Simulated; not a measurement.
Start from PbF2 in the fluorite structure (space group Fm-3m, No. 225; a = 6.001 Å). Axes: x, y, z lie along the cube axes.

Level of theory: PBE/PAW, no spin-orbit coupling.

Modification: the cell is compressed by 0.50 % along z with no lateral relaxation; the atoms relax in the strained cell.

Predict the stress tensor and what it implies for the stiffness.

Stress of the strained cell less that of the base (GPa, compression positive):
```
   0.25    0.00    0.00
   0.00    0.25    0.00
   0.00    0.00    0.52
```

Then −Δσ_ii/ε with ε = -0.0050 gives relaxed-ion elastic constants: C33 ≈ 103 GPa.

No phonon test of stability was made.
